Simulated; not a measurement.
WSe2: element substitutions

The reference is WSe2 in a hypothetical rutile structure (space group P4_2/mnm, No. 136); real WSe2 is layered.

```
WSe2
1.0
    6.15060     0.00000     0.00000
    0.00000     6.15060     0.00000
    0.00000     0.00000     3.31098
W Se
2 4
Direct
  0.50000   0.50000   0.50000
  0.00000   0.00000   0.00000
  0.78463   0.78463   0.50000
  0.28463   0.71537   0.00000
  0.71537   0.28463   0.00000
  0.21537   0.21537   0.50000
```

Each row replaces one element on all its sites; cell and atoms are relaxed.

All numbers come from PBEsol (plane waves to 420 eV, PAW, no spin polarisation, no spin-orbit coupling).

Candidates:
(a) W → Mo
(b) Se → Ir
(c) W → Te

Base values:

- C/a ratio = 0.538

Question: Order them by c/a ratio, highest first.

Answer: (c) W → Te (0.604), (a) W → Mo (0.537), (b) Se → Ir (0.413)

A substituted structure can be a hypothetical phase: it was relaxed in the symmetry of its start and not tested for stability.

The program is a first-principles code.
